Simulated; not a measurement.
## RbBr, thickness series

Base system: RbBr in the rock salt structure (space group Fm-3m, No. 225; a = 7.0177 Å). Axes: x, y, z lie along the cube axes.

Free-standing slabs (2 atom(s) a layer) normal to the z axis with 15 Å of vacuum; in-plane cell held at bulk.

Calculations: PBE, spin-orbit coupling left out.

```
case        gap character  shortest interatomic distance  band gap
--------  ---------------  -----------------------------  --------
base                    –                        3.509 Å   4.19 eV
1 layer   indirect, M → Γ                        3.509 Å   4.06 eV
2 layers      direct at Γ                        3.452 Å   4.23 eV
3 layers      direct at Γ                        3.461 Å   4.19 eV
4 layers      direct at Γ                        3.463 Å   4.18 eV
5 layers      direct at Γ                        3.461 Å   4.17 eV
6 layers      direct at Γ                        3.462 Å   4.16 eV
7 layers      direct at Γ                        3.462 Å   4.15 eV
```

Gaps are Kohn–Sham eigenvalue differences; semilocal functionals usually give less than the measured gap. No phonon test of stability was made. Labels are those of the standard path for the cell's own space group.
